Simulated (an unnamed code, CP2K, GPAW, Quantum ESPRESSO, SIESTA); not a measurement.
Nb₆SnGe (Pm-3, 8 atoms in the cell) computed with different codes at matched settings

Self-consistent single point.

```xyz
8
Lattice="5.2577 0.0000 0.0000 0.0000 5.2577 0.0000 0.0000 0.0000 5.2577" Properties=species:S:1:pos:R:3 pbc="T T T"
Nb     0.0000     2.6288     3.9022
Nb     0.0000     2.6288     1.3555
Nb     3.9022     0.0000     2.6288
Nb     1.3555     0.0000     2.6288
Nb     2.6288     3.9022     0.0000
Nb     2.6288     1.3555     0.0000
Sn     0.0000     0.0000     0.0000
Ge     2.6288     2.6288     2.6288
```

Shared settings, as the unnamed code writes them: kpoints.mp_grid.grid = 4 4 4; scf.occupations.method = gaussian; scf.occupations.width = 0.1 eV. Potentials and cutoffs stand in the table.

| code | model | pressure (GPa) | largest force (eV/Å) | cutoff |
|---|---|---|---|---|
| SIESTA | LDA PW92, numerical atomic orbitals TZP, PseudoDojo LDA standard norm-conserving potentials (rewritten from UPF to PSML) | -10.72 | 0.009 | grid 350 Ry |
| CP2K | LDA (Pade form), GPW, DZVP-MOLOPT-SR-GTH basis, GTH-PADE potentials (GTH_POTENTIALS) | -14.86 | 0.309 | grid 500 Ry |
| GPAW | LDA (Perdew-Wang 92), GPAW PAW datasets LDA (gpaw-data 1.0.1) | -11.98 | 0.171 | 550 eV |
| unnamed code | LDA (PW92), PAW files made with PBE | -11.09 | 0.151 | 420 eV |
| Quantum ESPRESSO | LDA (PZ), GBRV 1.5 ultrasoft (LDA) pseudopotentials | -11.72 | 0.148 | 50 Ry |

On the unnamed code's run: spin polarisation is off.

The spread over the programs that give each value: pressure within 4.14 GPa; largest force within 0.300 eV/Å.

SIESTA and CP2K use small atom-centred bases, whose incompleteness enters pressures, forces and empty levels differently from a plane-wave cutoff. The unnamed code's pressure is given at a fixed set of plane waves, as the other plane-wave codes print theirs. The same LDA comes in different parametrisations, which differ slightly. In the pressure, CP2K (by 3.14) lies more than 1 GPa from the median of the plane-wave programs. In the force vectors, SIESTA (by 0.160) and CP2K (by 0.158) lie more than 0.08 eV/Å from the median of the plane-wave programs.

The starting cell comes from a database of computed structures (which also holds hypothetical and non-ambient phases and stackings), without a prior relaxation at this level.

Left out of this page: Elk (not drawn, or without a comparable value).

Keys are those of the unnamed code.
